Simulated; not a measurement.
# ZnO: response to strain

The parent structure is ZnO in the wurtzite structure (space group P6_3mc, No. 186; a = 3.235 Å, c = 5.211 Å). Axes: x lies along a and z along c of the hexagonal cell.

Strains are applied to the cell and any free atomic positions relax; under biaxial strain the out-of-plane vector relaxes too; under stress the whole cell relaxes.

All numbers come from r2SCAN (PAW; 500 eV plane waves; no spin-orbit coupling), earlier PAW set.

Notes on the quantities. electron mass: principal values; pressure: mean of the normal stresses, compression positive.

```csv
variant,electron mass,shortest interatomic distance,pressure
base,0.19 mₑ (at Γ),1.970 Å,0.00 GPa
"biaxial strain +0.51 %, plane normal [001], relaxed out of plane",0.19 mₑ (at Γ),1.974 Å,-0.75 GPa
"biaxial strain +2.06 %, plane normal [001], relaxed out of plane","0.18, 0.18, 0.20 mₑ (at Γ)",1.986 Å,-2.91 GPa
"biaxial strain +2.49 %, plane normal [001], relaxed out of plane","0.18, 0.18, 0.20 mₑ (at Γ)",1.989 Å,-3.46 GPa
isotropic strain −5.03 %,0.22 mₑ (at Γ),1.871 Å,32.59 GPa
isotropic strain −4.77 %,0.22 mₑ (at Γ),1.877 Å,30.30 GPa
isotropic strain −0.75 %,0.19 mₑ (at Γ),1.956 Å,3.55 GPa
isotropic strain +0.15 %,0.19 mₑ (at Γ),1.973 Å,-0.66 GPa
uniaxial strain ε_xx = +4.45 %,0.18 mₑ (at Γ),1.999 Å,-6.10 GPa
"uniaxial stress, 5 GPa tension along x",0.19 mₑ (at Γ),1.979 Å,–
```

The levels and masses belong to the bands next to the band gap. Effective masses come from finite differences of ±0.01 Å⁻¹. Every row starts from wurtzite, and no other phase was tried. At the two highest pressures ZnO's stable phase is rocksalt, so those rows describe compressed wurtzite, not the stable crystal. Beyond what the load breaks, stability against distortions was not tested.
